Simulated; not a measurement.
Consider the following.

```
CELL_PARAMETERS angstrom
      2.63376     1.52582     4.71909
     -2.71343     1.53010     4.76263
     -0.03613    -3.08434     4.75011
ATOMIC_POSITIONS crystal
  Zn 0.29505 0.29171 0.29513
  Zn 0.79684 0.79389 0.79112
  Sn 0.01194 0.01188 0.01252
  Sn 0.51180 0.51228 0.51226
  O  0.72202 0.11901 0.40220
  O  0.40502 0.72522 0.11589
  O  0.11605 0.40353 0.72369
  O  0.90452 0.61688 0.22478
  O  0.22174 0.90177 0.61851
  O  0.61559 0.22441 0.90448
```

No spin polarisation.

All numbers come from PBE (PAW, no spin-orbit coupling), earlier PAW set. Γ-centred 8×8×8 mesh, Fermi–Dirac width 0.05 eV.

Task: What pressure (mean of the normal stresses, compression positive) does the calculation give?

Result: 0.16 GPa.

Task: Estimate the valence-band top at Γ (three highest levels, from the VBM).

Result: 0.00, -0.01, -0.49 eV.

Task: What is the computed gap character?

Result: Direct at Γ.

The cells carry an imposed strain or load. No phonon test of stability was made. The cell was made from ZnSnO₃ (space group R3c, No. 161) by this change: strain tensor (xx, yy, zz, yz, xz, xy) = (+0.10, −0.30, +0.16, −0.20, −0.82, −0.08) %.
